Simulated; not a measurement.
Consider the energy of the reaction as written. Reaction: 16 CuAu (P4/mmm) → cell A. The sign is products less reactants.

Cell A: a cell of 32 sites of CuAu (P4/mmm) with composition Cu16Au16, many atoms off or exchanged on the sites; spin state with PBE: run without spin, k-point mesh 5×5×5.
```yaml
crystal:
  lattice:
    - [8.12316, 0.00000, 0.00000]
    - [0.00000, 8.12316, 0.00000]
    - [0.00000, 0.00000, 7.27478]
  atoms:
    - { symbol: Au, position: [0.01026, 0.99823, 0.99248] }
    - { symbol: Au, position: [0.01626, 0.26852, 0.24584] }
    - { symbol: Au, position: [0.26659, 0.01299, 0.26794] }
    - { symbol: Cu, position: [0.26205, 0.25816, 0.00890] }
    - { symbol: Au, position: [0.99914, 0.00113, 0.50789] }
    - { symbol: Au, position: [0.01670, 0.26592, 0.75326] }
    - { symbol: Cu, position: [0.25239, 0.99873, 0.73515] }
    - { symbol: Cu, position: [0.25491, 0.26854, 0.49268] }
    - { symbol: Cu, position: [0.00210, 0.50543, 0.00006] }
    - { symbol: Au, position: [0.01428, 0.73647, 0.25433] }
    - { symbol: Cu, position: [0.25680, 0.50011, 0.24560] }
    - { symbol: Cu, position: [0.25277, 0.75399, 0.99795] }
    - { symbol: Cu, position: [0.00953, 0.49911, 0.49964] }
    - { symbol: Au, position: [0.99960, 0.73581, 0.74135] }
    - { symbol: Au, position: [0.26061, 0.51307, 0.75814] }
    - { symbol: Cu, position: [0.25311, 0.75188, 0.50838] }
    - { symbol: Au, position: [0.48853, 0.99007, 0.97948] }
    - { symbol: Cu, position: [0.49423, 0.25963, 0.25417] }
    - { symbol: Au, position: [0.73680, 0.98831, 0.25342] }
    - { symbol: Au, position: [0.74272, 0.25587, 0.99360] }
    - { symbol: Cu, position: [0.50299, 0.98972, 0.51754] }
    - { symbol: Au, position: [0.48235, 0.25238, 0.74186] }
    - { symbol: Cu, position: [0.74514, 0.99086, 0.74656] }
    - { symbol: Au, position: [0.74329, 0.24480, 0.50677] }
    - { symbol: Cu, position: [0.49809, 0.49572, 0.00553] }
    - { symbol: Au, position: [0.48453, 0.73703, 0.26321] }
    - { symbol: Au, position: [0.74655, 0.50482, 0.26535] }
    - { symbol: Au, position: [0.73584, 0.73452, 0.97922] }
    - { symbol: Cu, position: [0.49414, 0.49755, 0.50129] }
    - { symbol: Cu, position: [0.49446, 0.74235, 0.73468] }
    - { symbol: Cu, position: [0.74439, 0.49939, 0.73369] }
    - { symbol: Cu, position: [0.73886, 0.74893, 0.51405] }
```

Reference: CuAu (P4/mmm), 32 atoms in the cell, a perfect crystal on lattice vectors that match the other cells'; spin state with PBE: run without spin, k-point mesh 5×5×5 on the run's own vectors.

Plane-wave PAW calculations with the program, its PAW set soft_1, cutoff 420 eV, 500 eV for r2SCAN. The structures are at rest with PBE, within the held lattices; other levels are single points on them. Neutral cells; Fermi-Dirac smearing of at most 0.10 eV in the solids, energies taken to zero width. The lattices are those relaxed with PBE, so at other levels the solids can be strained, which adds to the spread. Larger cells are relaxed from a start prepared with the learned potential CHGNet, on a coarser mesh till forces fall under 0.03 eV/Å, which some starts already meet. A dispersion term (D3(BJ), or D4 for r2SCAN) was computed beside these levels and is taken off wherever the name lacks it. Nuclei at rest; no vibrational terms. The structures are the rest points that the relaxations reached, not proven lowest. The runs are scalar-relativistic, without spin-orbit coupling. Values are for these cell sizes.

### Question
Estimate the value that PBE returns for this input.

### Answer
1.62 eV, for 16 CuAu (P4/mmm) → cell A.

### Question
What do the other levels give, and how wide is the spread?

### Answer
```csv
Level,value (eV),less PBE
r2SCAN,1.65,0.03
```

The levels span only 0.03 eV, too little to tell them apart.
